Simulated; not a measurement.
## NbAs: As → B

The parent structure is NbAs (space group I4_1md, No. 109; a = 3.4581 Å, c = 11.7643 Å).

Modification: B takes the place of As on all its sites; the structure is relaxed again.

The values are results of r2SCAN, scalar-relativistic without spin-orbit coupling, not measurements. Settings: 22×22×22 k-points, 0.05 eV Fermi–Dirac smearing, for the changed cell.

```yaml
volume_per_atom: 12.98 Å³ (base 17.59 Å³)
density: 6.64 g/cm³ (base 7.92 g/cm³)
lattice_parameter_a: 298.7 pm (base 345.8 pm)
c/a ratio: 3.897 (base 3.402)
space_group: I4_1md (No. 109) (base I4_1md (No. 109))
shortest_interatomic_distance: 228.0 pm (base 262.4 pm)
band_gap: zero (base zero)
```

Final structure:

```
NbB
1.0
   -1.49336     1.49336     5.81890
    1.49336    -1.49336     5.81890
    1.49336     1.49336    -5.81890
Nb B
2 2
Direct
  0.50900   0.50900   0.00000
  0.25900   0.75900   0.50000
  0.90700   0.90700   0.00000
  0.65700   0.15700   0.50000
```

Whether these cells are dynamically stable was not tested. As relaxed here, NbB is a hypothetical phase, not in the database extracts checked. The final runs are not spin-polarised. The filled and empty bands overlap in both cells; NbAs is a known Weyl semimetal, so its zero gap is a property of the material.
